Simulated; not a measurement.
Starting structure for a constructed model of the (110) surface of bcc Ta, a cell of two sites (a+b, b-a) layer of C, one a cell, on the site that continues the host's stacking (bottom of the slab: a bare face, its two planes held).

```
CELL_PARAMETERS angstrom
      1.91624     2.70998     0.00000
     -3.83249     2.70998     0.00000
      0.00000     0.00000    30.00000
ATOMIC_POSITIONS crystal
  Ta 0.50000 0.00000 0.27150
  Ta 0.00000 0.50000 0.27150
  Ta 0.00000 0.00000 0.34973
  Ta 0.50000 0.50000 0.34973
  Ta 0.50000 0.00000 0.42796
  Ta 0.00000 0.50000 0.42796
  Ta 0.00000 0.00000 0.50619
  Ta 0.50000 0.50000 0.50619
  Ta 0.50000 0.00000 0.58442
  Ta 0.00000 0.50000 0.58442
  Ta 0.00000 0.00000 0.66265
  Ta 0.50000 0.50000 0.66265
  C  0.50000 0.00000 0.72850
```

Computed with PBE (plane waves to 420 eV, PAW).

Set-up: 13 atoms, 13.7 Å thick at the start; mesh 11x8x1; 0.1 eV smearing; dipole correction on; 4 atoms held, the rest relaxed; symmetry of the start imposed; no spin, no spin-orbit, no U. Held atoms (counted from 1): 1, 2, 3, 4.

**Question.** Which atoms move most when this structure relaxes, how far, and what energy is gained?

**Answer.** the energy falls by 3.45 eV; 2 C–Ta bonds formed. It is one candidate, not shown to be the stable structure of the face. Moves over a fifth of the largest (Å, atoms counted from 1):

| atom | Δx | Δy | Δz |
|---|---|---|---|
| C13 | 0.00 | 0.00 | -1.05 |

Path of the relaxation:

| step | E − E_final (eV) | largest force component (eV/Å) |
|---|---|---|
| 1 | 3.452 | 4.294 |
| 2 | 2.109 | 4.761 |
| 3 | 0.957 | 3.196 |
| 4 | 0.589 | 2.710 |
| 6 | 0.019 | 0.398 |
| 7 | 0.001 | 0.083 |
| 8 | 0.000 | 0.014 |
| 9 | 0.000 | 0.013 |
